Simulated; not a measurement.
The reference is IrS2 in the fluorite structure (space group Fm-3m, No. 225; a = 5.833 Å).

Structures relaxed with PBE (plane waves to 420 eV, PAW, spin-orbit coupling left out).

Base:

Simulated powder pattern, Cu Kα1, λ = 1.54056 Å (kinematic, ideal powder, no thermal factors, no anomalous dispersion; the 10 strongest lines at most, above 2 %, up to 2θ = 90°):

```csv
2θ (°),I/Imax (%),hkl
26.44,100,(111)
30.63,22,(200)
43.86,70,(220)
51.95,49,(311)
54.45,6.7,(222)
63.77,12,(400)
70.29,20,(331)
72.39,9.0,(420)
80.62,24,(422)
86.66,16,(511)
```

Now apply this change: every Ir is replaced by Ru; the structure is relaxed again.

Q: How do the reflections move or split?

A: 
Simulated powder pattern, Cu Kα1, λ = 1.54056 Å (kinematic, ideal powder, no thermal factors, no anomalous dispersion; the 14 strongest lines at most, above 2 %, up to 2θ = 90°):

```
2θ (°)  d (Å)  I/Imax (%)    hkl
------  -----  ----------  -----
26.91   3.310         100  (111)
31.17   2.867         6.3  (200)
44.67   2.027          95  (220)
52.92   1.729          43  (311)
65.02   1.433          15  (400)
71.70   1.315          17  (331)
73.86   1.282         2.4  (420)
82.33   1.170          31  (422)
88.55   1.103          14  (511)
```

The indices refer to each structure's own conventional cell; one index is shown for lines that coincide.

RuS2 in the fluorite structure is a hypothetical phase (the real compound has the pyrite structure): it was relaxed in the symmetry of its start and not tested for stability. Both IrS2 and RuS2 were run without spin polarisation. IrS2 in this structure type is a model phase that may not exist.

The program is a code for electronic structure.
